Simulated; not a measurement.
Consider Nb in the bcc (W type) structure (space group Im-3m, No. 229; a = 3.310 Å).

The other end (x = 1) is Y in the bcc (W type) structure (space group Im-3m, No. 229; a hypothetical phase, not in the database extracts checked): 33.00 Å³/atom, gap zero; this end may not be an ambient phase.

The values are results of PBE, no spin-orbit coupling, earlier PAW set, not measurements.

Y replaces a fraction x of Nb; each row is one arrangement (x, atoms in the cell, starting space group or random), fully relaxed.

One change was made to it. Results:

```tsv
quantity	base	after
deviation of the volume from the linear (Vegard-type) interpolation	–	-6.4 %
mixing energy (to 0.01 eV only: unlike meshes or grids) (against an end that may be hypothetical)	–	+0.21 eV/atom
```

Question: What was done to the base?
A. x(Y) = 0.75, 4 atoms, P2/m
B. x(Y) = 0.25, 4 atoms, Fm-3m
C. x(Y) = 0.75, 4 atoms, P4/mmm
D. x(Y) = 0.5, 2 atoms, Pm-3m

Answer: C, x(Y) = 0.75, 4 atoms, P4/mmm. For comparison, the deviation of the volume from the linear in the other runs: x(Y) = 0.75, 4 atoms, P2/m gives -5.6 %; x(Y) = 0.5, 2 atoms, Pm-3m gives -7.9 %; x(Y) = 0.25, 4 atoms, Fm-3m gives -7.0 %.

These are small ordered cells, not random alloys; other orderings at the same x differ. No phonon test of stability was made. The final runs are not spin-polarised. Y, YNb and YNb3 have a high density of states at the Fermi level and may be magnetic at this level. Under x(Y) = 0.75, 4 atoms, P4/mmm and x(Y) = 0.75, 4 atoms, P2/m the cell changed shape so far that it is another structure.
